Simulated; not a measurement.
The starting structures come from a database of crystals and need not be the phases stable at ambient conditions.

Given:

```yaml
crystal:
  lattice:
    - [4.57074, 0.00000, 0.00000]
    - [-2.28537, 3.95838, 0.00000]
    - [2.28537, -1.31946, 3.73199]
  atoms:
    - { symbol: Mg, position: [0.00000, 0.00000, 0.00000] }
    - { symbol: Te, position: [0.75000, 0.25000, 0.75000] }
```

Space group of this cell: F-43m, zinc blende. The cell is taken as given.

Method: PBEsol (plane waves, PAW).

The current runs along the normal of the first two printed vectors; no spin-orbit coupling. Scaled by the factor s: all lengths (ions clamped). Meshes 8×8×8 and 12×12 across the current in all rows.

```csv
s,mean pressure (GPa),slowest mid-gap decay constant κ (1/Å)
0.98,2.0,?
1.00,-0.4,0.150
1.02,-2.2,0.141
```

Take the slope of the slowest mid-gap decay constant κ against ln s from the two given rows, extrapolate to s = 0.98, and say what the run there gives.

Slope = (0.141 − 0.150) / ln 1.02 = -0.454 1/Å. The line gives 0.150 + (-0.454) × ln 0.98 = 0.159 1/Å. The run gives 0.160 1/Å, which agrees with the line within the rounding of the rows.
